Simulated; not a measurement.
Candidate structures of TeO2, relaxed level by level: TeO2 (P2₁2₁2₁, No. 19); TeO2 (P4₁2₁2, No. 92); TeO2 (Pbca, No. 61); TeO2 (model structure, Aea2, No. 41, 6 atoms in the cell). Levels: LDA (plane waves, PAW), PBEsol (PAW), r²SCAN (PAW).

**Question.** Rank the structures in energy at 0 K, level by level.

**Answer.** Lowest: LDA, TeO2 (P4₁2₁2, No. 92) (within 10 meV/atom of TeO2 (Pbca, No. 61), too close to call); PBEsol, TeO2 (Pbca, No. 61) (within 10 meV/atom of TeO2 (P4₁2₁2, No. 92), too close to call); r²SCAN, TeO2 (P2₁2₁2₁, No. 19) (within 10 meV/atom of TeO2 (Pbca, No. 61), too close to call). Energies above the lowest of these candidates, meV/atom:

```tsv
structure	LDA	PBEsol	r²SCAN
TeO2 (P2₁2₁2₁, No. 19)	12	11	0
TeO2 (Pbca, No. 61)	4	0	1
TeO2 (P4₁2₁2, No. 92)	0	4	1
TeO2 (model structure, Aea2, No. 41, 6 atoms in the cell)	254	264	337
```

Started from a measured cell: TeO2 (P2₁2₁2₁, No. 19); TeO2 (P4₁2₁2, No. 92); TeO2 (Pbca, No. 61).

Static-lattice energies; unlike cells have unlike k meshes, which leaves some meV/atom of uncertainty, and other structures than these can lie lower.

A model structure was made by putting elements into a prototype or built by hand; it is no filed structure, need not be a known phase, and can be a saddle point held by its symmetry.
